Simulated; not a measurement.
**Sensitivity of a calculation on SiS2 (Ibam, 6 atoms in the cell) to its settings**

```yaml
crystal:
  lattice:
    - [-2.82582, 4.82697, 2.72719]
    - [2.82582, -4.82697, 2.72719]
    - [2.82582, 4.82697, -2.72719]
  atoms:
    - { symbol: Si, position: [0.75000, 0.75000, 0.00000] }
    - { symbol: Si, position: [0.25000, 0.25000, 0.00000] }
    - { symbol: S, position: [0.88475, 0.79856, 0.68331] }
    - { symbol: S, position: [0.11525, 0.20144, 0.31669] }
    - { symbol: S, position: [0.61525, 0.29856, 0.91381] }
    - { symbol: S, position: [0.38475, 0.70144, 0.08619] }
```

Base run A: HSE06, PAW files made with PBE, self-consistent single point.

Its settings: basis.ecutwfc = 420 eV; kpoints.mp_grid.grid = 4 4 4; kpoints.mp_grid.shift = 0.5 0.5 0.5; hamiltonian.xc = hse06; hamiltonian.pseudopotentials = {kind: paw} (the program's default PAW files); scf.occupations.method = fixed.

The starting cell comes from a database of computed structures (which also holds hypothetical and non-ambient phases and stackings), without a prior relaxation at this level. Its lattice was rescaled by a random factor within 2.5 % of one. In the base run, with a pressure of about 4 GPa the cell is away from its equilibrium volume at this level. The program's pressure includes its estimate of the finite-basis (Pulay) stress. The shifted mesh does not hold Γ, so a gap read on it misses any band edge there.

ΔF is the free energy per atom less that of run A. A dash stands where there is no value to compare (another energy zero or no entropy term, no result, no spin, no clean gap, or a mesh too coarse for one). Total energies depend on the potentials, the functional and any Hubbard or dispersion term, so they are compared only between runs that share all of them.

These are the values that this program gave, and no reference. The mesh of run C keeps only part of the crystal's symmetry, and the gaps of A and C differ because their meshes sample different k-points.

Runs:
- B: hamiltonian.xc: hse06 → pbe0 [PBE0]
- C: kpoints.mp_grid.shift: 0.5 0.5 0.5 → 0 0 0.5
- D: scf.convergence.dr2_threshold: default (1e-07 eV) → 0.001 eV
- E: scf.mixing.algorithm: default (the program chose MSR1) → anderson
- F: scf.mixing.algorithm: default (the program chose MSR1) → anderson; scf.mixing.beta: default → 0.02
- G: scf.exx.singularity: default → regularized

```tsv
run	ΔF (meV/atom)	pressure (GPa)	largest force (eV/Å)	gap on the mesh (eV)	k-points
A	0.00	4.33	0.820	4.09	17
B	–	4.22	0.802	4.83	17
C	0.00	4.33	0.820	4.20	20
D	0.00	4.33	0.820	4.09	17
E	0.00	4.33	0.820	4.09	17
F	0.00	4.33	0.820	4.09	17
G	–	4.33	0.820	4.09	17
```

Run B against A: The pressure goes from 4.33 to 4.22 GPa, the largest force goes from 0.820 to 0.802 eV/Å and the gap on the mesh goes from 4.09 to 4.83 eV.

Run C against A: The free energy stays essentially unchanged (within 1 meV/atom), the pressure stays at 4.33 GPa, the largest force stays at 0.820 eV/Å and the gap on the mesh goes from 4.09 to 4.20 eV.

Keys are those of the program.
